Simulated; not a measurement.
# How far PBE and r2SCAN part for LaAs, pressure 18 GPa

The parent structure is LaAs in the rock salt structure (space group Fm-3m, No. 225; a = 6.194 Å; a model cell).

(Cell as relaxed with PBE.)

Levels (PAW): PBE (420 eV, spin-orbit coupling left out); r2SCAN (500 eV, without spin-orbit coupling).

Each level relaxes its own structure.

```
base                      PBE    r2SCAN
-------------------  --------  --------
volume per atom      29.71 Å³  29.81 Å³
lattice parameter a   6.194 Å   6.201 Å
band gap                 zero   0.08 eV
```

Perturbation: a hydrostatic pressure of 18 GPa.

```csv
quantity,PBE,r2SCAN
shortest interatomic distance,2.908 Å,2.919 Å
band gap,zero,zero
```

PBE's shortest interatomic distance lies 0.011 Å below r2SCAN's (0.4 %); the two agree on the band gap. Neither level is exact; r2SCAN is the comparison here, not a measurement.

Load acts through the strain it causes; cell and atoms are relaxed under it. Stability against distortions was not tested. Competing high-pressure phases were not computed. The final runs are not spin-polarised. A zero or small gap of LaAs can be the functional's error rather than a property of the material.
